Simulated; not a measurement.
A periodic model of liquid or glassy (it is in mid-quench) Ge₄₀: The frame is taken from the quench, at a set temperature of 1015 K (mean kinetic temperature of the ramp that ends there 1090 K), run with the CHGNet potential and a short-range wall. The volume is set by the preparation, not predicted. It is a model cell: composition and starting density were chosen by hand, and all elements were melted together. Levels lie close to the Fermi energy in this frame, and no moments were tried. The stretch lasted under a few ps.

```yaml
crystal:
  lattice:
    - [9.78578, 0.00000, 0.00000]
    - [0.00000, 9.78578, 0.00000]
    - [0.00000, 0.00000, 9.78578]
  atoms:
    - { symbol: Ge, position: [0.45797, 0.66448, 0.56119] }
    - { symbol: Ge, position: [0.45794, 0.87821, 0.66694] }
    - { symbol: Ge, position: [0.08000, 0.50805, 0.09275] }
    - { symbol: Ge, position: [0.16983, 0.74565, 0.10582] }
    - { symbol: Ge, position: [0.10468, 0.23046, 0.46843] }
    - { symbol: Ge, position: [0.94069, 0.89164, 0.45268] }
    - { symbol: Ge, position: [0.70007, 0.40874, 0.08602] }
    - { symbol: Ge, position: [0.65894, 0.02499, 0.68824] }
    - { symbol: Ge, position: [0.04409, 0.91478, 0.20803] }
    - { symbol: Ge, position: [0.49993, 0.18066, 0.21495] }
    - { symbol: Ge, position: [0.95446, 0.44143, 0.72346] }
    - { symbol: Ge, position: [0.37196, 0.61695, 0.15122] }
    - { symbol: Ge, position: [0.40305, 0.36960, 0.01666] }
    - { symbol: Ge, position: [0.97332, 0.48407, 0.45551] }
    - { symbol: Ge, position: [0.01466, 0.23723, 0.87199] }
    - { symbol: Ge, position: [0.62679, 0.61713, 0.22707] }
    - { symbol: Ge, position: [0.69309, 0.50841, 0.56377] }
    - { symbol: Ge, position: [0.05758, 0.04061, 0.66892] }
    - { symbol: Ge, position: [0.92658, 0.25055, 0.17969] }
    - { symbol: Ge, position: [0.73246, 0.24632, 0.40573] }
    - { symbol: Ge, position: [0.19824, 0.23500, 0.20482] }
    - { symbol: Ge, position: [0.29605, 0.04604, 0.81936] }
    - { symbol: Ge, position: [0.78571, 0.05006, 0.20515] }
    - { symbol: Ge, position: [0.70671, 0.84781, 0.36554] }
    - { symbol: Ge, position: [0.87057, 0.57855, 0.22799] }
    - { symbol: Ge, position: [0.22911, 0.43370, 0.46513] }
    - { symbol: Ge, position: [0.02784, 0.65695, 0.88921] }
    - { symbol: Ge, position: [0.48027, 0.26642, 0.79283] }
    - { symbol: Ge, position: [0.80472, 0.81698, 0.73179] }
    - { symbol: Ge, position: [0.15878, 0.70581, 0.52639] }
    - { symbol: Ge, position: [0.68065, 0.52823, 0.83958] }
    - { symbol: Ge, position: [0.55386, 0.03584, 0.91716] }
    - { symbol: Ge, position: [0.84897, 0.20157, 0.63294] }
    - { symbol: Ge, position: [0.39548, 0.77436, 0.33718] }
    - { symbol: Ge, position: [0.01327, 0.98917, 0.93893] }
    - { symbol: Ge, position: [0.49690, 0.69412, 0.89173] }
    - { symbol: Ge, position: [0.83120, 0.82970, 0.06494] }
    - { symbol: Ge, position: [0.34243, 0.52078, 0.74716] }
    - { symbol: Ge, position: [0.47733, 0.33670, 0.49700] }
    - { symbol: Ge, position: [0.31249, 0.07087, 0.47795] }
```

Calculation: PBE, scalar-relativistic without spin-orbit coupling (plane waves to 420 eV, PAW). Sampling: one k-point at (1/4, 1/4, 1/4); Fermi-Dirac width 0.1 eV; no spin polarisation. One k-point is coarse where levels lie close to the Fermi energy, as here: forces can move by some tenths of an eV/Å on a denser mesh.

Q: What static pressure (without the ions' kinetic part) does the frame have on this sampling and cutoff?

A: 0.44 GPa

Q: Which atoms bear the largest forces, and how large is the r.m.s. force component?

A: Ge26 (2.37 eV/Å along [0.67, 0.73, -0.13]), Ge9 (2.16 eV/Å along [-0.17, 0.88, 0.44]), Ge12 (2.08 eV/Å along [0.35, -0.77, -0.54]), Ge2 (1.88 eV/Å along [-0.27, 0.81, 0.51]), Ge1 (1.65 eV/Å along [0.14, -0.92, -0.35]), Ge34 (1.62 eV/Å along [0.00, 0.75, 0.66]), Ge5 (1.54 eV/Å along [-0.69, -0.68, -0.24]), Ge23 (1.53 eV/Å along [-0.94, -0.34, 0.01]). The r.m.s. component is 0.66 eV/Å.
